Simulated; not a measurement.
# BAs: response to strain

Take BAs in the zinc blende structure (space group F-43m, No. 216) as the base.

```yaml
crystal:
  lattice:
    - [0.00000, 2.38395, 2.38395]
    - [2.38395, 0.00000, 2.38395]
    - [2.38395, 2.38395, 0.00000]
  atoms:
    - { symbol: B, position: [0.00000, 0.00000, 0.00000] }
    - { symbol: As, position: [0.25000, 0.25000, 0.25000] }
```

Cartesian axes are those of the cell as printed.

Strains are applied to the cell and any free atomic positions relax.

All numbers come from PBEsol, PAW, 420 eV (no SOC).

Notes on the quantities. energy relative to the base: free energy F.

```csv
uniaxial strain ε_zz (%),energy relative to the base (meV/atom)
-3,10.8
-2.5,7.5
-2,4.8
-1.5,2.7
-1,?
-0.5,0.3
0,0.0
```

### Question
Fit ΔE = Aε² + Bε³ (ε in %) to the rows shown and predict the withheld row.

### Answer
Least squares on the printed values gives A = 1.20 and B = -6.0e-17 meV/atom (largest residual 0.0 meV/atom); this predicts 1.2 meV/atom, and the run gives 1.2 meV/atom, in agreement.

No phonon test of stability was made.
